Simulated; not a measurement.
C vacancy + B on the C site (V_C+B_C) in diamond (the name describes the start): one set of geometries, relaxed with PBE, evaluated (PAW, plane waves to 420 eV, 500 eV under r2SCAN) with PBE, r2SCAN.

Details: 64-site cell; 2×2×2 shifted k-points; start: the C site; C 1.55 Å away; charged states image-corrected; energies good to tenths of an eV; relaxed from one start, so a lower configuration may exist; flagged in the runs: a doubtful potential alignment.

| quantity | PBE | r2SCAN |
|---|---|---|
| host gap (eV) | 4.13 | 4.34 |
| ε(0/−1) above the VBM (eV) | 1.59 | 1.39 |
| neutral formation energy against alpha boron, graphite (eV) | 4.90 | 5.03 |
| largest moment on one atom at charge 0 (μB) | 0.16 | 0.19 |
| largest moment on one atom at charge −1 (μB) | 0.26 | 0.29 |

PBE narrows the gap by 0.21 eV against r2SCAN, the highest level run, and puts the level shown 0.20 eV higher above the valence-band maximum (from the rounded values).

The program is a quantum-chemistry and plane-wave code.
